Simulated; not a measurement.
Structure of amorphous Si$_{24}$O$_{48}$Cu (periodic cell):

```
CuO48Si24
1.0
   10.31897     0.00000     0.00000
    0.00000    10.31897     0.00000
    0.00000     0.00000    10.31897
Si O Cu
24 48 1
Direct
  0.97612   0.79365   0.54300
  0.24529   0.35269   0.38442
  0.90381   0.61839   0.29151
  0.01346   0.23423   0.01470
  0.63798   0.64519   0.14765
  0.12120   0.69510   0.08652
  0.17352   0.44201   0.64692
  0.64457   0.64749   0.63126
  0.39011   0.75510   0.03387
  0.47221   0.39092   0.17961
  0.77078   0.22091   0.85774
  0.86519   0.46758   0.70995
  0.20437   0.90446   0.65742
  0.80958   0.07757   0.30858
  0.31880   0.19094   0.60945
  0.55461   0.06927   0.71911
  0.78137   0.68199   0.88034
  0.36761   0.65959   0.73856
  0.62909   0.17748   0.10476
  0.40228   0.04598   0.97122
  0.03158   0.97777   0.16701
  0.70193   0.89848   0.52019
  0.95346   0.32845   0.28588
  0.02237   0.77517   0.82465
  0.31726   0.79459   0.67013
  0.95386   0.70246   0.41641
  0.42331   0.37243   0.03408
  0.13024   0.30568   0.94825
  0.01659   0.61903   0.17633
  0.69435   0.10938   0.77867
  0.75439   0.09789   0.16412
  0.99303   0.71122   0.67987
  0.76384   0.67779   0.24326
  0.93615   0.31419   0.12931
  0.35242   0.40568   0.28417
  0.10744   0.31180   0.31661
  0.86874   0.55585   0.84124
  0.87084   0.21301   0.36264
  0.52161   0.75202   0.12432
  0.89273   0.46631   0.33317
  0.30455   0.22308   0.45517
  0.07357   0.10185   0.09317
  0.75635   0.53436   0.61060
  0.90827   0.16888   0.91561
  0.09924   0.68479   0.93061
  0.47198   0.18866   0.65262
  0.56811   0.26739   0.21925
  0.68497   0.72564   0.76384
  0.85427   0.89282   0.56669
  0.09545   0.84811   0.12929
  0.40777   0.68809   0.88992
  0.27459   0.67351   0.11267
  0.01394   0.44292   0.65903
  0.65407   0.74679   0.50604
  0.88360   0.80469   0.89882
  0.53122   0.06248   0.06462
  0.34039   0.90499   0.02143
  0.24870   0.55444   0.72929
  0.70504   0.63514   0.00618
  0.93751   0.97741   0.28745
  0.46316   0.00343   0.82804
  0.59202   0.96204   0.61078
  0.79939   0.33141   0.75069
  0.70734   0.99444   0.39293
  0.20999   0.46335   0.49298
  0.11202   0.90145   0.78951
  0.68106   0.26347   0.98129
  0.25963   0.04816   0.63752
  0.56872   0.51616   0.20033
  0.11209   0.87390   0.52967
  0.49354   0.60375   0.65588
  0.23532   0.30078   0.68776
  0.30273   0.24994   0.97625
```

Methods: PBE, scalar-relativistic without spin-orbit coupling; r2SCAN, scalar-relativistic without spin-orbit coupling; HSE06, scalar-relativistic without spin-orbit coupling. Neutral PBE cell, which sets geometry, pressure and energy: sampling: a 2×2×2 Γ-centred mesh; Fermi-Dirac width 0.02 eV; collinear spin, started from a total moment of 1 μB. In the spin-polarised cell the level spacing at the Fermi energy can part levels of unlike spin. Exact exchange is cut at the faces of this 10 Å cell, which leaves hybrid gaps a finite-size error.

A CHGNet melt-quench gave the starting glass, which DFT then relaxed. O atoms were pushed apart during the dynamics, to hinder bonds among them. The hot cell started wider than the set density and was brought back towards it in steps. It is the lowest in DFT energy of 2 quenches. It is a model cell: composition and starting density were chosen by hand, and all elements were melted together. No dispersion term was used. The simulated quench is rapid and tends to freeze in more defects than a deposited or slowly cooled glass has. A cell of this size samples the disorder only roughly. The volume was free in the relaxation, at fixed shape.

### Question
Give the pressure, the energy against reference phases and the spacing of the highest filled and lowest empty levels.

### Answer

* **Pressure on a 2×2×2 Γ-centred mesh**: 0.00 GPa
* **Largest force and stress component on that mesh (the relaxation ran on the zone centre alone)**: 0.03 eV/Å and 1.4 GPa
* **Energy relative to alpha cristobalite + fcc Cu (lowest mix at this level among the phases computed, not always the ambient ones)**: 0.162 eV/atom
* **Level spacing at the Fermi energy on a 2×2×2 Γ-centred mesh (PBE)**: 0.72 eV
* **Level spacing at the Fermi energy at the zone centre (PBE)**: 0.75 eV
* **Level spacing at the Fermi energy at the zone centre (r2SCAN)**: 1.26 eV
* **Level spacing at the Fermi energy at the zone centre (HSE06)**: 2.76 eV
* **Distance between the nearest levels spread over more than a fifth of the atoms or a third of the atoms of their main element (six at least) (PBE, zone centre)**: 5.62 eV
* **Net moment**: 1.00 μB

### Question
At PBE and the zone centre, how localised are the states just below and above the Fermi level (participation number: the atoms over which a state spreads)?

### Answer
The highest filled state is spread over 4.6 atoms' worth, largest on Cu73, with weights by element (charge in smoothed Voronoi cells) Cu 0.38, O 0.38, Si 0.23. The lowest empty state is spread over 3.6 atoms' worth, largest on Cu73, with weights by element (charge in smoothed Voronoi cells) Cu 0.48, O 0.32, Si 0.19.

At PBE the levels at both edges of the gap are localised (band-tail or defect states), and the nearest spread-out levels lie 5.6 eV apart at the zone centre.

Cut-offs for bonds: Si-Si 2.60 Å, Si-O 1.90 Å, Si-Cu 2.67 Å, O-O 1.58 Å, O-Cu 2.38 Å, Cu-Cu 2.90 Å. Two cations that share two anions don't count as bonded, nor two that share one unless they lie closer than Si-Si 2.38 Å, Si-Cu 2.60 Å, Cu-Cu 2.82 Å.

Added carriers, by PBE, scalar-relativistic without spin-orbit coupling on the zone centre alone. Charged cells keep the cell fixed and stand in a uniform background, with no image correction, at a width of 0.01 eV; where the count is odd the moment is locked at 1 μB, unless the neutral cell bore moments. Each starts from the undistorted neutral geometry alone. PBE's self-interaction favours spread-out carriers, so it can miss traps that a hybrid finds.

### Question
What happens at PBE when the cell takes an extra electron and the atoms relax?

### Answer
Relaxation lowers the charged cell by 0.55 eV. The largest moves are O27 0.31 Å, O28 0.23 Å, O47 0.23 Å, O56 0.21 Å. No bond crosses its cut-off with a change of over 0.15 Å (metal-metal contacts aside). Made neutral again at that geometry, the cell lies +0.62 eV from the neutral start.

### Question
What happens at PBE when the cell takes a hole and the atoms relax?

### Answer
Relaxation lowers the charged cell by 0.77 eV. The largest moves are O28 0.50 Å, O61 0.25 Å, O50 0.24 Å, Si4 0.22 Å. No bond crosses its cut-off with a change of over 0.15 Å (metal-metal contacts aside). Made neutral again at that geometry, the cell lies +0.84 eV from the neutral start.

A PBE run started with 1 μB on atoms that lack a bond or may hold spare charge kept moments, at no lower energy.
